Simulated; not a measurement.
How far PBE and r2SCAN part for Pb, Ge on a Pb site

The reference is a 12-atom supercell of Pb in the fcc (Cu type) structure (space group Fm-3m, No. 225; a = 5.034 Å) at its relaxed geometry.

(Cell as relaxed with PBE.)

Levels (PAW): PBE (420 eV, spin-orbit coupling left out); r2SCAN (500 eV, no spin-orbit coupling).

Each level relaxes its own structure.

It is then changed as follows: one Pb atom is replaced by Ge, atoms relaxed at fixed cell, starting from a slightly rattled geometry.

| quantity | PBE | r2SCAN |
|---|---|---|
| shift of the substituted atom off its lattice site | 0.32 Å | (withheld) |
| pressure | -0.9 GPa | (withheld) |
| largest displacement of a host atom from its site in the perfect cell | 0.13 Å | (withheld) |

Task: Predict the r2SCAN column.

Result: 
- shift of the substituted atom off its lattice site, r2SCAN: 0.45 Å
- pressure, r2SCAN: -0.6 GPa
- largest displacement of a host atom from its site in the perfect cell, r2SCAN: 0.43 Å

PBE's shift of the substituted atom off its lattice site lies 0.13 Å below r2SCAN's; PBE's pressure lies 0.3 GPa below r2SCAN's; PBE's largest displacement of a host atom from its site in the perfect cell lies 0.30 Å below r2SCAN's. Neither level is exact; r2SCAN is the comparison here, not a measurement.

In so small a cell the defect repeats every few ångströms: this is an ordered compound, not a dilute defect. The final runs are not spin-polarised.
